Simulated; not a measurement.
The parent structure is Ir in the fcc (Cu type) structure (space group Fm-3m, No. 225; a = 3.872 Å; relaxed with 0.1 eV smearing). Axes: x, y, z lie along the cube axes.

Calculations: Kohn–Sham DFT with the PBE functional, run with PAW and 420 eV plane waves, scalar-relativistic without spin-orbit coupling.

Strains are applied to the cell and any free atomic positions relax; under biaxial strain the out-of-plane vector relaxes too.

One change was made to it. Results:

```json
[
 {"quantity": "energy relative to the base (free energy F)", "base": "0 meV/atom", "after": "+13 meV/atom"},
 {"quantity": "shortest interatomic distance", "base": "5.173 bohr", "after": "5.096 bohr"}
]
```

Task: Name the change that was made.
A. biaxial strain −1.50 %, plane normal [001], relaxed out of plane
B. biaxial strain +2.00 %, plane normal [001], relaxed out of plane
C. biaxial strain −0.50 %, plane normal [001], relaxed out of plane
D. biaxial strain +1.00 %, plane normal [001], relaxed out of plane

Result: A, biaxial strain −1.50 %, plane normal [001], relaxed out of plane. For comparison, the energy relative to the base in the other runs: biaxial strain +1.00 %, plane normal [001], relaxed out of plane gives +5.5 meV/atom; biaxial strain +2.00 %, plane normal [001], relaxed out of plane gives +21 meV/atom; biaxial strain −0.50 %, plane normal [001], relaxed out of plane gives +1.5 meV/atom.

Whether these cells are dynamically stable was not tested. All final runs are without spin polarisation.
